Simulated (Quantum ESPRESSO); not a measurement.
A self-consistent single point of SiC (P6_3mc, 12 atoms in the cell) with Quantum ESPRESSO

Computed with PBE, GBRV 1.5 ultrasoft (PBE) pseudopotentials (plane waves; Quantum ESPRESSO 7.5).

This input was run:

```fortran
&CONTROL
   calculation = 'scf'
   prefix = 'SiC'
   outdir = './tmp'
   pseudo_dir = './'
   tprnfor = .true.
   tstress = .true.
/
&SYSTEM
   ibrav = 4
   A = 3.106770648
   C = 15.246041000
   nat = 12
   ntyp = 2
   ecutwfc = 40
   ecutrho = 200
   occupations = 'fixed'
   nbnd = 30
/
&ELECTRONS
   conv_thr = 1.0e-11
/
ATOMIC_SPECIES
Si    28.0850  si_pbe_v1.uspp.F.UPF
C     12.0110  c_pbe_v1.2.uspp.F.UPF
ATOMIC_POSITIONS {crystal}
Si    0.333333333    0.666666667    0.832990000
Si    0.666666667    0.333333333    0.332990000
Si    0.666666667    0.333333333    0.666500000
Si    0.333333333    0.666666667    0.166500000
Si    0.000000000    0.000000000    0.499730000
Si    0.000000000    0.000000000    0.999730000
C     0.000000000    0.000000000    0.874370000
C     0.000000000    0.000000000    0.374370000
C     0.333333333    0.666666667    0.708000000
C     0.666666667    0.333333333    0.208000000
C     0.666666667    0.333333333    0.541520000
C     0.333333333    0.666666667    0.041520000
K_POINTS {automatic}
8 8 2  0 0 0
```

The program printed (abridged):

```
     G-vector sticks info
     --------------------
     sticks:   dense  smooth     PW     G-vecs:    dense   smooth      PW
     Sum         475     379    121                41031    29391    5057

     bravais-lattice index     =            4
     lattice parameter (alat)  =       5.8709  a.u.
     unit-cell volume          =     860.0084 (a.u.)^3
     number of atoms/cell      =           12
     number of atomic types    =            2
     number of electrons       =        48.00
     number of Kohn-Sham states=           30
     kinetic-energy cutoff     =      40.0000  Ry
     charge density cutoff     =     200.0000  Ry
     scf convergence threshold =      1.0E-11
     mixing beta               =       0.7000
     number of iterations used =            8  plain     mixing
     Exchange-correlation= SLA  PW   PBE  PBE
                           (   1   4   3   4   0   0   0)

     crystal axes: (cart. coord. in units of alat)
               a(1) = (   1.000000   0.000000   0.000000 )
               a(2) = (  -0.500000   0.866025   0.000000 )
               a(3) = (   0.000000   0.000000   4.907360 )

     reciprocal axes: (cart. coord. in units 2 pi/alat)
               b(1) = (  1.000000  0.577350 -0.000000 )
               b(2) = (  0.000000  1.154701  0.000000 )
               b(3) = (  0.000000 -0.000000  0.203776 )

     ./si_pbe_v1.uspp.F.UPF
     Pseudo is Ultrasoft + core correction, Zval =  4.0
     Using radial grid of  899 points,  6 beta functions with:
     Q(r) pseudized with  8 coefficients,  rinner =    0.900   0.900   0.900
                                                       0.900   0.900

     ./c_pbe_v1.2.uspp.F.UPF
     Pseudo is Ultrasoft + core correction, Zval =  4.0
     Using radial grid of  721 points,  4 beta functions with:
     Q(r) pseudized with  8 coefficients,  rinner =    1.100   1.100   1.100

     atomic species   valence    mass     pseudopotential
     Si                4.00    28.08500     Si( 1.00)
     C                 4.00    12.01100     C ( 1.00)

     12 Sym. Ops. (no inversion) found ( 6 have fractional translation)

   Cartesian axes

     site n.     atom                  positions (alat units)
         1        Si     tau(   1) = (  -0.0000000   0.5773503   4.0877815  )
         2        Si     tau(   2) = (   0.5000000   0.2886751   1.6341017  )
         3        Si     tau(   3) = (   0.5000000   0.2886751   3.2707552  )
         4        Si     tau(   4) = (  -0.0000000   0.5773503   0.8170754  )
         5        Si     tau(   5) = (   0.0000000   0.0000000   2.4523549  )
         6        Si     tau(   6) = (   0.0000000   0.0000000   4.9060347  )
         7        C      tau(   7) = (   0.0000000   0.0000000   4.2908481  )
         8        C      tau(   8) = (   0.0000000   0.0000000   1.8371682  )
         9        C      tau(   9) = (  -0.0000000   0.5773503   3.4744107  )
        10        C      tau(  10) = (   0.5000000   0.2886751   1.0207308  )
        11        C      tau(  11) = (   0.5000000   0.2886751   2.6574334  )
        12        C      tau(  12) = (  -0.0000000   0.5773503   0.2037536  )

     number of k points=    20
                       cart. coord. in units 2pi/alat
        k(    1) = (   0.0000000   0.0000000   0.0000000), wk =   0.0156250
        k(    2) = (   0.0000000   0.0000000  -0.1018878), wk =   0.0156250
        k(    3) = (   0.0000000   0.1443376   0.0000000), wk =   0.0937500
   [... 17 lines left out ...]

     Dense  grid:    41031 G-vectors     FFT dimensions: (  27,  27, 144)

     Smooth grid:    29391 G-vectors     FFT dimensions: (  24,  24, 120)

     Initial potential from superposition of free atoms

     starting charge      47.9957, renormalised to      48.0000

     Self-consistent Calculation

     iteration #  1     ecut=    40.00 Ry     beta= 0.70
     Davidson diagonalization with overlap
     ethr =  1.00E-02,  avg # of iterations =  2.9

     total energy              =    -125.80579431 Ry
     estimated scf accuracy    <       2.52287114 Ry

     iteration #  2     ecut=    40.00 Ry     beta= 0.70
     Davidson diagonalization with overlap
     ethr =  5.26E-03,  avg # of iterations =  2.0

     total energy              =    -126.58693100 Ry
     estimated scf accuracy    <       0.84026550 Ry

     iteration #  3     ecut=    40.00 Ry     beta= 0.70
     Davidson diagonalization with overlap
     ethr =  1.75E-03,  avg # of iterations =  2.0

     total energy              =    -126.69474203 Ry
     estimated scf accuracy    <       0.01647197 Ry

   [... 9 blocks of this kind left out ...]

     iteration # 13     ecut=    40.00 Ry     beta= 0.70
     Davidson diagonalization with overlap
     ethr =  6.96E-13,  avg # of iterations =  2.5

     total energy              =    -126.70290529 Ry
     estimated scf accuracy    <          7.9E-11 Ry

     iteration # 14     ecut=    40.00 Ry     beta= 0.70
     Davidson diagonalization with overlap
     ethr =  1.65E-13,  avg # of iterations =  2.1

     End of self-consistent calculation

          k = 0.0000 0.0000 0.0000 (  3641 PWs)   bands (ev):

    -6.0647  -5.5540  -5.5195  -4.0598  -4.0313  -2.5938   0.7383   3.0205
     3.0584   6.7718   6.7982   8.0413   8.0413   8.2275   8.2275   8.3330
     8.3330   8.7989   8.7989   8.8785   8.8785   9.1429   9.1789   9.1789
    14.1405  14.3134  14.7099  15.1923  15.2188  15.6192

          k = 0.0000 0.0000-0.1019 (  3634 PWs)   bands (ev):

    -5.9318  -5.9318  -4.8948  -4.8948  -3.1152  -3.1152   1.4757   1.4757
     4.8896   4.8896   8.1001   8.1001   8.1001   8.1001   8.4158   8.4158
     8.5454   8.5454   8.5454   8.5454   9.0836   9.0836   9.0836   9.0836
    14.2079  14.2079  14.9439  14.9439  15.5626  15.5626

   [... 18 blocks of this kind left out ...]

     highest occupied, lowest unoccupied level (ev):     9.1789   11.2204

!    total energy              =    -126.70290529 Ry
     estimated scf accuracy    <          6.7E-12 Ry

     The total energy is the sum of the following terms:
     one-electron contribution =      32.04090691 Ry
     hartree contribution      =      14.18342406 Ry
     xc contribution           =     -48.48985931 Ry
     ewald contribution        =    -124.43737695 Ry

     convergence has been achieved in  14 iterations

     Forces acting on atoms (cartesian axes, Ry/au):

     atom    1 type  1   force =    -0.00000000   -0.00000000   -0.00000802
     atom    2 type  1   force =     0.00000000    0.00000000   -0.00000802
     atom    3 type  1   force =     0.00000000    0.00000000    0.00005026
     atom    4 type  1   force =     0.00000000    0.00000000    0.00005026
     atom    5 type  1   force =     0.00000000    0.00000000    0.00003663
     atom    6 type  1   force =    -0.00000000    0.00000000    0.00003663
     atom    7 type  2   force =     0.00000000    0.00000000    0.00000262
     atom    8 type  2   force =     0.00000000   -0.00000000    0.00000262
     atom    9 type  2   force =     0.00000000   -0.00000000   -0.00002438
     atom   10 type  2   force =    -0.00000000   -0.00000000   -0.00002438
     atom   11 type  2   force =     0.00000000   -0.00000000   -0.00005710
     atom   12 type  2   force =    -0.00000000   -0.00000000   -0.00005710

     Total force =     0.000125     Total SCF correction =     0.000004

          total   stress  (Ry/bohr**3)                   (kbar)     P=      -26.57
  -0.00017940   0.00000000  -0.00000000          -26.39        0.00       -0.00
   0.00000000  -0.00017940  -0.00000000            0.00      -26.39       -0.00
  -0.00000000  -0.00000000  -0.00018299           -0.00       -0.00      -26.92

   JOB DONE.
```

The run converged in 14 iterations.

The starting cell comes from a database of computed structures (which also holds hypothetical and non-ambient phases and stackings), without a prior relaxation at this level. Its lattice was rescaled by a random factor within 2.5 % of one.
